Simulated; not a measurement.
A structure of PtS2 on CaF2-ML (PtS2 octahedral (1T); with F of the lower layer towards S of the upper; CaF2-ML a predicted or substrate-bound sheet, here free; layers strained to one cell) off equilibrium:

```yaml
crystal:
  lattice:
    - [3.59184, 0.00000, 0.00000]
    - [-1.79592, 3.11062, 0.00000]
    - [0.00000, 0.00000, 25.46000]
  atoms:
    - { symbol: F, position: [0.66667, 0.33333, 0.35350] }
    - { symbol: Ca, position: [0.00000, 0.00000, 0.39081] }
    - { symbol: F, position: [0.33333, 0.66667, 0.42812] }
    - { symbol: S, position: [0.33333, 0.66667, 0.54988] }
    - { symbol: Pt, position: [0.66667, 0.33333, 0.59819] }
    - { symbol: S, position: [0.00000, 0.00000, 0.64650] }
```

These are PBE (plane waves to 420 eV, PAW) values and carry that method's errors. No dispersion term, so the attraction between the layers is largely missing, and no spin–orbit coupling. Its k-point mesh 9×9×1, Fermi–Dirac width 0.01 eV. A dipole correction is on.

**Question.** What forces act on the atoms (eV/Å, in the order given)?

**Answer.** 
| atom | Fx | Fy | Fz |
|---|---|---|---|
| F1 | 0.000 | 0.000 | -0.088 |
| Ca2 | 0.000 | 0.000 | -0.029 |
| F3 | 0.000 | 0.000 | -0.084 |
| S4 | 0.000 | 0.000 | 0.277 |
| Pt5 | 0.000 | 0.000 | 0.059 |
| S6 | 0.000 | 0.000 | -0.134 |
